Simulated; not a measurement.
# A computed series for CdS: element substitutions

The parent structure is CdS in the wurtzite structure (space group P6_3mc, No. 186; a = 4.123 Å, c = 6.711 Å).

Each row replaces one element on all its sites; cell and atoms are relaxed.

Levels (PAW): PBEsol (420 eV, spin-orbit coupling left out); r2SCAN (500 eV, scalar-relativistic without spin-orbit coupling).

Pressures by level, all at the geometries relaxed with PBEsol:

```json
[
 {"case": "base", "PBEsol": "0.0 GPa", "r2SCAN": "1.8 GPa"},
 {"case": "Cd → Ag", "PBEsol": "0.0 GPa", "r2SCAN": "2.7 GPa"},
 {"case": "S → Si", "PBEsol": "0.0 GPa", "r2SCAN": "1.6 GPa"},
 {"case": "S → Pd", "PBEsol": "0.0 GPa", "r2SCAN": "1.5 GPa"}
]
```

Single points use the geometry relaxed with PBEsol. Their cutoffs differ, which shifts pressures a little. No phonon test of stability was made. As relaxed here, AgS, CdSi and CdPd are hypothetical phases, not in the database extracts checked. All final runs are without spin polarisation. CdSi (to P6_3/mmc) and CdPd (to P6_3/mmc) changed shape or symmetry markedly on relaxing and may have left the parent's structure type.
